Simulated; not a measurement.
## Response to strain in PtSe2

Take PtSe2 in the CdI2 type structure (space group P-3m1, No. 164; layered; relaxed with 0.1 eV smearing) as the base.

```xyz
3
Lattice="3.7385 0.0000 0.0000 -1.8693 3.2377 0.0000 0.0000 0.0000 4.6350" Properties=species:S:1:pos:R:3 pbc="T T T"
Pt     0.0000     0.0000     0.0000
Se     0.0000     2.1584     1.2608
Se     1.8693     1.0792     3.3742
```

Cartesian axes are those of the cell as printed.

Strains are applied to the cell and any free atomic positions relax.

The values are results of PBEsol-D3(BJ), no spin-orbit coupling, not measurements.

Notes on the quantities. energy relative to the base: free energy F.

| variant | volume per atom | energy relative to the base |
|---|---|---|
| base | 18.70 Å³ | 0 meV/atom |
| uniaxial strain ε_xx = −1.50 % | 18.42 Å³ | ___ |
| uniaxial strain ε_xx = −1.00 % | 18.51 Å³ | +1.3 meV/atom |
| uniaxial strain ε_xx = −0.50 % | 18.61 Å³ | +0.3 meV/atom |
| uniaxial strain ε_xx = +0.50 % | 18.79 Å³ | +0.3 meV/atom |
| uniaxial strain ε_xx = +1.00 % | 18.89 Å³ | +1.3 meV/atom |
| uniaxial strain ε_xx = +1.50 % | 18.98 Å³ | ___ |
| uniaxial strain ε_xx = +2.00 % | 19.08 Å³ | +4.9 meV/atom |

Task: Complete the table.

Result: 
- uniaxial strain ε_xx = −1.50 %, energy relative to the base: +2.9 meV/atom
- uniaxial strain ε_xx = +1.50 %, energy relative to the base: +2.8 meV/atom

No phonon test of stability was made. The final runs are not spin-polarised.
